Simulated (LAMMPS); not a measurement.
Chemical order in Si (diamond structure) with 90 % of Si sites Ge, bulk, by atom swaps with MD.

Model: classical MD, pair style tersoff, file SiCGe.tersoff (SiCGe.tersoff-Si(D)-Ge), run in LAMMPS.

```csv
T (K),"Warren-Cowley parameter Ge-Si, first shell (negative: neighbours more often than at random; error set to 0.002 at least)",energy change
250,-0.007 ± 0.006,0 meV/atom
380,0.009 ± 0.006,0 meV/atom
630,0.001 ± 0.007,0 meV/atom
880,0.007 ± 0.005,1 meV/atom
```

Uncertainties are statistical and leave out the potential's own error.
